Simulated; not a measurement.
Structure of liquid or glassy (it is in mid-quench) Ga28O42 (periodic cell): The frame is taken from the quench, at a set temperature of 1740 K (mean kinetic temperature of the ramp that ends there 1927 K), run with the CHGNet potential and a short-range wall. O atoms were pushed apart under 1.9 Å during the dynamics, to hinder bonds among them. The volume is set by the preparation, not predicted. It is a model cell: composition and starting density were chosen by hand, and all elements were melted together. The stretch lasted under a few ps.

```
CELL_PARAMETERS angstrom
      9.85124     0.00000     0.00000
      0.00000     9.85124     0.00000
      0.00000     0.00000     9.85124
ATOMIC_POSITIONS crystal
  Ga 0.79543 0.50245 0.77126
  Ga 0.99355 0.49229 0.25705
  Ga 0.08957 0.90991 0.81292
  Ga 0.28160 0.99548 0.52907
  Ga 0.52341 0.06689 0.71489
  Ga 0.36155 0.00181 0.20861
  Ga 0.58983 0.69378 0.86508
  Ga 0.86639 0.75384 0.01372
  Ga 0.92496 0.86177 0.54356
  Ga 0.65566 0.26467 0.98869
  Ga 0.14403 0.51399 0.82655
  Ga 0.30844 0.31399 0.18602
  Ga 0.32544 0.76118 0.90816
  Ga 0.80847 0.26671 0.55782
  Ga 0.11818 0.78333 0.27742
  Ga 0.12339 0.04972 0.06413
  Ga 0.69087 0.42341 0.24658
  Ga 0.82320 0.02721 0.12960
  Ga 0.48064 0.37154 0.73933
  Ga 0.27666 0.19303 0.82759
  Ga 0.56086 0.76647 0.59336
  Ga 0.96862 0.34168 0.04884
  Ga 0.49099 0.27348 0.43905
  Ga 0.98411 0.57056 0.54393
  Ga 0.93399 0.05567 0.38227
  Ga 0.31856 0.55593 0.47092
  Ga 0.59101 0.99454 0.39982
  Ga 0.59622 0.76619 0.21618
  O  0.12045 0.41983 0.15783
  O  0.87872 0.42066 0.62028
  O  0.97507 0.45690 0.86489
  O  0.45777 0.93657 0.54875
  O  0.12639 0.60333 0.40389
  O  0.40262 0.38861 0.57708
  O  0.01520 0.13481 0.20182
  O  0.81975 0.17724 0.99908
  O  0.62753 0.62426 0.69379
  O  0.42138 0.12042 0.35341
  O  0.49132 0.84496 0.77712
  O  0.99185 0.89242 0.98125
  O  0.76512 0.65360 0.90620
  O  0.98385 0.68609 0.17892
  O  0.62551 0.16083 0.57499
  O  0.29046 0.38347 0.85891
  O  0.63355 0.60272 0.26718
  O  0.16118 0.50373 0.62535
  O  0.69158 0.32935 0.42113
  O  0.23740 0.98272 0.89227
  O  0.46823 0.18162 0.83883
  O  0.22376 0.93649 0.35313
  O  0.47112 0.69836 0.00164
  O  0.31339 0.15714 0.11786
  O  0.62777 0.38555 0.84741
  O  0.09658 0.92928 0.63974
  O  0.72636 0.83343 0.50411
  O  0.93979 0.87581 0.36106
  O  0.16456 0.70859 0.87672
  O  0.72235 0.84548 0.10545
  O  0.96473 0.13462 0.55807
  O  0.89401 0.47364 0.40525
  O  0.46155 0.64707 0.46168
  O  0.23879 0.84740 0.14112
  O  0.91538 0.71715 0.63499
  O  0.74823 0.06942 0.30397
  O  0.48947 0.89239 0.28514
  O  0.11811 0.19398 0.93516
  O  0.35579 0.39332 0.34162
  O  0.83529 0.45521 0.12057
  O  0.57352 0.31942 0.13581
  O  0.30770 0.13449 0.63375
```

Level of theory: PBE, scalar-relativistic without spin-orbit coupling (plane waves to 420 eV, PAW). Sampling: the zone centre alone; Fermi-Dirac width 0.1 eV; no spin polarisation.

Problem. What static pressure (without the ions' kinetic part) does the frame have on this sampling and cutoff?

Solution. 1.1 kbar

Problem. What forces act on the atoms?

Solution. 
```tsv
atom	Fx	Fy	Fz
Ga1	0.20	0.83	0.44
Ga2	-0.78	4.06	1.48
Ga3	-0.28	-1.32	1.50
Ga4	-2.21	-1.28	-2.04
Ga5	-1.02	-2.86	-3.56
Ga6	-2.24	-1.41	1.68
Ga7	0.26	0.73	-0.64
Ga8	2.31	-0.84	3.28
Ga9	-0.59	1.11	0.47
Ga10	-0.33	0.27	-0.65
Ga11	1.28	-0.36	-2.47
Ga12	-0.97	3.50	1.59
Ga13	2.02	3.13	1.70
Ga14	0.22	-1.44	-1.48
Ga15	-0.24	-0.45	0.50
Ga16	1.14	-0.19	-1.11
Ga17	0.15	1.21	1.20
Ga18	-0.40	0.51	-0.12
Ga19	-1.91	0.49	0.51
Ga20	-2.24	-0.94	-0.32
Ga21	-0.40	-0.27	-2.25
Ga22	1.46	-1.13	-2.96
Ga23	0.07	1.56	0.60
Ga24	1.97	-1.22	-0.49
Ga25	0.71	3.25	-0.52
Ga26	-4.07	-3.00	0.72
Ga27	1.10	0.92	2.37
Ga28	0.06	-2.47	-0.58
O29	1.99	-2.52	-2.10
O30	-1.44	0.37	3.79
O31	-1.36	-0.63	1.82
O32	2.22	-0.22	0.35
O33	1.41	2.01	-1.82
O34	1.65	-0.64	0.29
O35	-1.59	-1.56	0.11
O36	-0.34	-0.68	0.32
O37	0.13	-2.09	1.17
O38	1.84	0.59	1.27
O39	0.52	0.27	0.60
O40	-1.16	1.45	-0.50
O41	0.60	-1.06	-0.61
O42	-0.50	-0.35	-1.14
O43	0.05	-1.02	1.63
O44	1.23	1.06	-0.38
O45	0.30	-1.08	-0.24
O46	-0.50	1.01	1.25
O47	-2.43	0.46	-2.16
O48	1.61	-0.53	0.66
O49	1.06	1.02	1.92
O50	-0.35	1.02	2.59
O51	-0.48	-0.45	1.11
O52	-0.62	-3.02	-2.16
O53	2.25	1.15	-0.55
O54	-0.27	-0.44	-2.46
O55	-2.50	2.02	-0.12
O56	1.70	-0.70	-1.03
O57	-1.95	-1.83	-1.41
O58	1.58	2.21	-0.94
O59	-2.74	0.42	-2.13
O60	0.30	0.35	-1.59
O61	2.31	3.14	0.98
O62	0.57	1.34	-2.35
O63	0.45	-3.54	2.38
O64	0.35	0.02	-0.42
O65	0.72	-1.20	-1.49
O66	-2.07	0.43	0.94
O67	0.30	0.27	-0.65
O68	0.39	-1.26	0.49
O69	-1.02	0.07	1.05
O70	0.55	1.71	2.71
```
(forces in eV/Å)
